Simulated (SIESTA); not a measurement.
SIESTA run on ZrC (I4mm, 2 atoms in the cell): self-consistent single point.

Level of theory: SIESTA with GGA PBE, numerical atomic orbitals TZP, PseudoDojo PBE standard norm-conserving potentials (rewritten from UPF to PSML).

The change in words: lattice scaled by 0.98; kgrid.MonkhorstPack: 6 6 6 → 7 7 7. Reference geometry:
```
ZrC
1.0
    0.00000     2.35705     2.35705
    2.35705     0.00000     2.35705
    2.35705     2.35705     0.00000
Zr C
1 1
Cartesian
  0.00000   0.00000   0.05000
  2.35705   2.35705   2.35705
```

Reference input (self-consistent single point, DFT, GGA PBE, numerical atomic orbitals TZP, PseudoDojo PBE standard norm-conserving potentials (rewritten from UPF to PSML)): XC.functional = GGA; XC.authors = PBE; potentials = PseudoDojo PBE standard; PAO.BasisSize = TZP; PAO.EnergyShift = 0.01 Ry; MeshCutoff = 300 Ry; kgrid.MonkhorstPack = 6 6 6; OccupationFunction = FD; ElectronicTemperature = 0.1 eV; MaxSCFIterations = 150; SCF.Mixer.Method = Pulay; SCF.Mixer.Weight = 0.25. This run's input differs from it in these lines:

```diff
@@ -12,5 +12,5 @@
 %block LatticeVectors
-     0.000000000    2.357050000    2.357050000
-     2.357050000    0.000000000    2.357050000
-     2.357050000    2.357050000    0.000000000
+     0.000000000    2.309909000    2.309909000
+     2.309909000    0.000000000    2.309909000
+     2.309909000    2.309909000    0.000000000
 %endblock LatticeVectors
@@ -18,4 +18,4 @@
 %block AtomicCoordinatesAndAtomicSpecies
-    -0.000000000   -0.000000000    0.049997745  1
-     2.357050000    2.357050000    2.357050000  2
+    -0.000000000   -0.000000000    0.048997790  1
+     2.309909000    2.309909000    2.309909000  2
 %endblock AtomicCoordinatesAndAtomicSpecies
@@ -28,5 +28,5 @@
 %block kgrid.MonkhorstPack
-    6   0   0  0.0
-    0   6   0  0.0
-    0   0   6  0.0
+    7   0   0  0.0
+    0   7   0  0.0
+    0   0   7  0.0
 %endblock kgrid.MonkhorstPack
```

Output (repeated stretches shortened):

```
        iscf     Eharris(eV)        E_KS(eV)     FreeEng(eV)     dDmax    Ef(eV) dHmax(eV)
   scf:    1    -1519.803313    -1538.079292    -1538.084770  1.625023 -7.273616  7.724323
   scf:    2    -1544.130430    -1542.232010    -1542.241161  0.168468 -6.379506  1.673486
   scf:    3    -1542.370522    -1542.330805    -1542.339978  0.040011 -6.304105  0.578265
   scf:    4    -1542.348836    -1542.341042    -1542.350197  0.031538 -6.402779  0.062087
   scf:    5    -1542.341229    -1542.341154    -1542.350310  0.003624 -6.413962  0.006796
   scf:    6    -1542.341168    -1542.341161    -1542.350315  0.001241 -6.413951  0.001339
   scf:    7    -1542.341160    -1542.341160    -1542.350315  0.000070 -6.413597  0.001181
   scf:    8    -1542.341162    -1542.341161    -1542.350315  0.000038 -6.413785  0.000298
   scf:    9    -1542.341161    -1542.341161    -1542.350315  0.000023 -6.413704  0.000178
   scf:   10    -1542.341161    -1542.341161    -1542.350315  0.000007 -6.413730  0.000094
SCF Convergence by DM+H criterion
max |DM_out - DM_in|         :     0.0000074762
max |H_out - H_in|      (eV) :     0.0000941550
SCF cycle converged after 10 iterations

Using DM_out to compute the final energy and forces

siesta: E_KS(eV) =            -1542.3412

siesta: E_KS - E_eggbox =     -1542.3412

siesta: Atomic forces (eV/Ang):
     1    0.000007    0.000007   -0.438666
     2   -0.000007   -0.000007    0.436896
   Tot    0.000000    0.000000   -0.001770
   Max    0.438666
   Res    0.252754    sqrt( Sum f_i^2 / 3N )
   Max    0.438666    constrained

Stress tensor Voigt[x,y,z,yz,xz,xy] (kbar):     -130.81     -130.81     -139.93       -0.01       -0.01       -0.01
(Free)E + p*V (eV/cell)    -1540.2910
Target enthalpy (eV/cell)    -1542.3503

siesta: Program's energy decomposition (eV):
siesta: FreeEng =     -1542.350315

   [... lines left out ...]
siesta: Cell volume =         24.649869 Ang**3
siesta:         133.84727382        112.40353495  kBar
   [... lines left out ...]
               3Pdx2-y2
   2  4.665   1.069  -0.281   0.662   0.570   0.574   0.570  -0.251  -0.251
             -0.251   0.710   0.709   0.710   0.021   0.021   0.031   0.021

              0.031

mulliken: Qtot =       16.000

Mulliken Atomic Populations:
Atom #   charge [q] valence [e]  Species
     1     0.665362   11.334638  Zr
     2    -0.665362    4.665362  C
 Total     0.000000
```

The run converged in 10 iterations. Against the reference run the free energy goes up by 24.3 meV/atom, the pressure goes from -1.57 to 13.38 GPa and the largest force goes from 0.325 to 0.439 eV/Å.

The starting cell has typed, rounded lattice constants, without a prior relaxation at this level. Its lattice was rescaled by up to half a per cent. One atom was moved a little off its site on purpose. For this run, on top of that: lattice scaled by 0.98. Values carry the incompleteness of an atom-centred basis. With a pressure of about 13 GPa the cell is away from its equilibrium volume at this level.
